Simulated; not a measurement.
The parent structure is CsPbBr3 in the cubic perovskite structure (space group Pm-3m, No. 221; a = 6.0028 Å). Axes: x, y, z lie along the cube axes.

The values are results of PBE/PAW, without spin-orbit coupling, not measurements.

For the base:

| Quantity | Value |
|---|---|
| Hole mass | 0.18 mₑ (at R) |
| Volume per atom | 43.26 Å³ |

One thing is altered: biaxial strain −2.50 %, plane normal [111], relaxed out of plane (Cartesian); in-plane vectors clamped, the third vector and the atoms free.

Task: Estimate the effect on the energy relative to the base, hole mass and volume per atom.

Result: The energy rises by 3.4 meV/atom; the hole mass becomes 0.16 mₑ along k, 0.17 mₑ across (at R) (base: 0.18 mₑ (at R)); the volume per atom drops by 0.76 Å³, from 43.26 Å³ to 42.50 Å³.

Spin-orbit coupling, missing from the scalar runs, can matter with Pb. The levels and masses belong to the bands next to the band gap. Effective masses come from finite differences of ±0.01 Å⁻¹. Along k means along the line from Γ to the band edge. Stability against distortions was not tested. Many cubic perovskites are stable only at high temperature; tilts and polar distortions were not tested. This is not the structure that CsPbBr3 has at room temperature and ambient pressure.
